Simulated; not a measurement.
**Worked example: self-consistent single point of K2PtCl6 (Fm-3m, 9 atoms in the cell) in the unnamed code**

Method of the run: PBEsol, default PAW files made with PBE (plane waves; the unnamed code).

Input:

Unnamed-code input:
```yaml
# K2PtCl6
crystal:
  lattice:
    - [0.000000, 4.890760, 4.890760]
    - [4.890760, 0.000000, 4.890760]
    - [4.890760, 4.890760, 0.000000]
  atoms:
    - { symbol: K, position: [0.250000, 0.250000, 0.250000] }
    - { symbol: K, position: [0.750000, 0.750000, 0.750000] }
    - { symbol: Pt, position: [0.000000, 0.000000, 0.000000] }
    - { symbol: Cl, position: [0.761680, 0.238320, 0.761680] }
    - { symbol: Cl, position: [0.238320, 0.761680, 0.238320] }
    - { symbol: Cl, position: [0.761680, 0.238320, 0.238320] }
    - { symbol: Cl, position: [0.238320, 0.761680, 0.761680] }
    - { symbol: Cl, position: [0.761680, 0.761680, 0.238320] }
    - { symbol: Cl, position: [0.238320, 0.238320, 0.761680] }
basis:
  ecutwfc: 420.0
kpoints:
  mp_grid: { grid: [4, 4, 4] }
hamiltonian:
  xc: pbesol
  pseudopotentials: { kind: paw }
scf:
  occupations: { method: fixed }
output:
  forces: true
  eigenvalues: true
  stress: true
```

The program printed (abridged):

```
WARN dft: RAYON_NUM_THREADS=1 ignored (pool sized by the plan → 1); use --threads N
Pseudopotentials: kind: paw
Pseudopotential: K, paw, valence charge 9
Pseudopotential: Pt, paw, valence charge 18
Pseudopotential: Cl, paw, valence charge 7
Crystal: 9 atoms, lattice volume = 233.969 Å³
Basis set: ecut = 420 eV, 4621 PW (Γ), exchange–correlation on 96×96×96 points (8 copies of the dense FFT grid, shifted against one another)
Bands: 48, of which v1, the nominal top of the filled ones, is band 39 counted from 1 (38 counted from 0)
Symmetry: 48 space group operations
Space group: Fm-3m (ITA 225), of the structure as read, at distance tolerance 6.2e-5 Å
k-points: 8 of 64
PAW frozen core: K, regenerated for the run's functional, and the local potential with it
PAW frozen core: Pt, regenerated for the run's functional, and the local potential with it
PAW frozen core: Cl, regenerated for the run's functional, and the local potential with it
Initial density: superposition of atomic densities (neutral atoms: chi_scale 0, normalization atom), corrected by the library's trained network
Initial wavefunctions: pseudopotential atomic-orbital guess
Eigensolver: davidson
Functional: x = pbesol(κ = 0.804, μ = 0.12345679012345678), c = pbesol(β = 0.046)
SCF iter   1: F=—  HF=-21791.780188 eV  |F-HF|=—  |Δ(HF+E_count)|=         —  Δρ=4.17e-3  dr2=5.65e-2  ethr=1.77e-3  ⟨swp⟩=4.2  Hψ=1275  notcnv=0  defer=55
all-band conjugate gradients solve this SCF's bands
preconditioner: auto → Resta (q_TF=auto, 2.272 Å⁻¹)
SCF iter   2: F=—  HF=-21791.768037 eV  |F-HF|=—  |Δ(HF+E_count)|=   1.22e-2  Δρ=1.85e-3  dr2=8.78e-3  ethr=7.24e-5  ⟨swp⟩=2.0  Hψ=596  notcnv=0  defer=56
SCF iter   3: F=—  HF=-21791.766628 eV  |F-HF|=—  |Δ(HF+E_count)|=   1.41e-3  Δρ=8.58e-4  dr2=1.99e-3  ethr=1.13e-5  ⟨swp⟩=2.2  Hψ=642  notcnv=0  defer=56
SCF iter   4: F=—  HF=-21791.766568 eV  |F-HF|=—  |Δ(HF+E_count)|=   6.02e-5  Δρ=2.44e-4  dr2=1.10e-4  ethr=2.54e-6  ⟨swp⟩=2.0  Hψ=513  notcnv=0  defer=56
SCF iter   5: F=—  HF=-21791.766653 eV  |F-HF|=—  |Δ(HF+E_count)|=   8.52e-5  Δρ=3.21e-5  dr2=3.75e-6  ethr=1.41e-7  ⟨swp⟩=2.5  Hψ=601  notcnv=0  defer=52
SCF iter   6: F=—  HF=-21791.766451 eV  |F-HF|=—  |Δ(HF+E_count)|=   2.03e-4  Δρ=8.85e-6  dr2=3.37e-7  ethr=4.80e-9  ⟨swp⟩=2.0  Hψ=577  notcnv=0  defer=43
SCF iter   7: F=-21791.766451 eV  HF=-21791.766451 eV  |F-HF|=4.32e-9  |Δ(HF+E_count)|=   1.14e-7  Δρ=3.05e-6  dr2=3.36e-8  ethr=1.28e-10  ⟨swp⟩=16.6  Hψ=2224  notcnv=0
SCF 1 converged in 7 iterations: F = -21791.766451 eV  dr2 = 3.36e-8
SCF converged after 7 iterations
Free energy (F): -21791.766451 eV
Harris-Foulkes:  -21791.766451 eV  (|F-HF|=4.32e-9)
Internal energy: -21791.766451 eV  (E = F + TS)
E sigma→0 (E₀):  -21791.766451 eV
Fermi energy:    3.023036 eV
--- Per-component energies (eV) ---
  E_band       = -777.809568
  E_kinetic    = 2105.275103
  E_local      = -6387.255144  (includes V_loc(G=0)·N_el)
  E_nonlocal   = 402.404240
  E_hartree    = 2393.843888
  E_xc         = -1160.714638
  E_vxc        = -1354.707189  (∫ρ·V_xc dr)
  E_paw        = -14689.006817  (= ΣΔE_a)
  E_vpaw       = -331.212694  (= ΣTr[D̂ρ^β])
  E_aug_tail   = 0.000719  (compensation charges beyond the density's cutoff)
  E_ewald      = -4457.287146
  E_core_change = 0.973344  (= ΣΔE_core)
  E_smearing   = -0.000000  (= −TS)
  E_closure    = -0.000000  (closes the sum)
  Σ components = -21791.766451   (vs F -21791.766451, Δ=0.00e0)
--- Forces (eV/Å), atoms counted from 1 ---
  atom   1  K      0.00000000     0.00000000    -0.00000000
  atom   2  K     -0.00000000     0.00000000    -0.00000000
  atom   3  Pt    -0.00000000    -0.00000000    -0.00000000
  atom   4  Cl    -0.00000000     0.18495135     0.00000000
  atom   5  Cl    -0.00000000    -0.18495135    -0.00000000
  atom   6  Cl    -0.18495135    -0.00000000     0.00000000
  atom   7  Cl     0.18495135     0.00000000    -0.00000000
  atom   8  Cl     0.00000000     0.00000000     0.18495135
  atom   9  Cl     0.00000000    -0.00000000    -0.18495135
  max |Σ_I F_I| component: 1.94e-16 eV/Å
--- Stress (GPa, compression-positive) ---
       -0.793486       0.000000      -0.000000
        0.000000      -0.793486       0.000000
        0.000000       0.000000      -0.793486
  P = ⅓ Tr σ = -0.7935 GPa (-7.935 kbar)
  The stress holds the Pulay correction. Without it, at fixed plane waves, as pw.x and ABINIT print it: P = -0.8004 GPa
--- Band table (eV; the first three rows and the last of 8) ---
  k-point 0: bands = ["-95.5173", "-49.6605", "-49.6605", "-49.6605", "-24.7411", "-24.7382", "-11.4057", "-10.4690", "-10.4690", "-10.4690", "-10.4576", "-10.4576", "-8.3206", "-8.3206", "-8.3206", "-8.2920", "-8.2920", "-8.2920", "-2.1883", [...]
  k-point 1: bands = ["-95.5173", "-49.6605", "-49.6605", "-49.6605", "-24.7406", "-24.7386", "-11.3558", "-10.5642", "-10.5107", "-10.5107", "-10.4228", "-10.4228", "-8.3092", "-8.3092", "-8.2892", "-8.2884", "-8.2884", "-8.2761", "-1.9761", [...]
  k-point 2: bands = ["-95.5173", "-49.6605", "-49.6605", "-49.6605", "-24.7396", "-24.7396", "-11.2928", "-10.6705", "-10.5319", "-10.5319", "-10.4085", "-10.4085", "-8.2947", "-8.2947", "-8.2880", "-8.2880", "-8.2619", "-8.2578", "-1.7639", [...]
  k-point 7: bands = ["-95.5173", "-49.6605", "-49.6605", "-49.6605", "-24.7396", "-24.7396", "-11.2588", "-10.6994", "-10.5020", "-10.5020", "-10.4998", "-10.4201", "-8.2834", "-8.2822", "-8.2773", "-8.2773", "-8.2615", "-8.2539", "-1.9629", [...]
```

The run converged in 7 iterations.

The starting cell comes from a database of computed structures (which also holds hypothetical and non-ambient phases and stackings), without a prior relaxation at this level. Spin-orbit coupling is off. The unnamed code's pressure includes its estimate of the finite-basis (Pulay) stress.
